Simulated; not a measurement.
Take CdIn$_{2}$Te$_{4}$ (space group I-4, No. 82; a = 6.234 Å, c = 12.420 Å) as the base.

Method: PBEsol, scalar-relativistic without spin-orbit coupling.

Strains are applied to the cell and any free atomic positions relax.

One change was made to it. Results:

| quantity | base | after |
|---|---|---|
| mean gap deformation potential ΔEg/Δln V | – | +0.2 eV |
| pressure (mean of the normal stresses, compression positive) | 0.00 GPa | -0.55 GPa |
| valley order (the lowest conduction-band minima on the path, energy above the VBM, named in the base's zone) | Γ 0.80 eV; X (0, 0, 1/2) 1.15 eV; M (1/2, 1/2, 1/2) 1.25 eV | Γ 0.81 eV; X (0, 0, 1/2) 1.22 eV; M (1/2, 1/2, 1/2) 1.33 eV |
| electron mass | 0.12 mₑ along c, 0.073 mₑ across (at Γ) | 0.12 mₑ along c, 0.076 mₑ across (at Γ) |
| energy relative to the base (free energy F) | 0 meV/atom | +1.4 meV/atom |

**Question.** Name the change that was made.
A. isotropic strain +1.50 %
B. isotropic strain +3.00 %
C. isotropic strain +2.25 %
D. isotropic strain +0.75 %

**Answer.** D, isotropic strain +0.75 %. For comparison, the valley order in the other runs: isotropic strain +2.25 % gives Γ 0.81 eV; X (0, 0, 1/2) 1.24 eV; M (1/2, 1/2, 1/2) 1.49 eV; isotropic strain +1.50 % gives Γ 0.81 eV; X (0, 0, 1/2) 1.24 eV; M (1/2, 1/2, 1/2) 1.41 eV; isotropic strain +3.00 % gives Γ 0.80 eV; X (0, 0, 1/2) 1.24 eV; M (1/2, 1/2, 1/2) 1.56 eV.

With Te present, leaving out spin-orbit coupling can change the band edges. Effective masses come from finite differences of ±0.01 Å⁻¹. No phonon test of stability was made.
